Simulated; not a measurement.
Base system: PbI2 in the CdI2 type structure (space group P-3m1, No. 164; a = 4.439 Å, c = 6.741 Å; layered).

It is then changed as follows: a free-standing slab of 2 layers (6 atoms, 3 a layer) is cut normal to the stacking axis, with 15 Å of vacuum and the in-plane cell relaxed.

Levels (PAW): PBEsol-D3(BJ) (420 eV, no spin-orbit coupling); r2SCAN (500 eV, no SOC); HSE06 (420 eV, spin-orbit coupling left out).

One geometry, relaxed with PBEsol-D3(BJ), under each level:

| level | band gap | lowest conduction level above the VBM at special points |
|---|---|---|
| PBEsol-D3(BJ) | 2.29 eV | Γ 2.29 eV; M 2.87 eV; K 3.32 eV |
| r2SCAN | (withheld) | (withheld) |
| HSE06 | 3.08 eV | Γ 3.08 eV; M 3.64 eV; K 4.08 eV |

### Question
Give the withheld r2SCAN results.

### Answer

- r2SCAN, band gap: 2.79 eV
- r2SCAN, lowest conduction level above the VBM at special points: Γ 2.79 eV; M 3.32 eV; K 3.73 eV

Single points use the geometry relaxed with PBEsol-D3(BJ). HSE06 was sampled on its mesh, a few special points and the semilocal edge points, so its gap is an upper bound. With I and Pb present, leaving out spin-orbit coupling can change the band edges. No phonon test of stability was made.
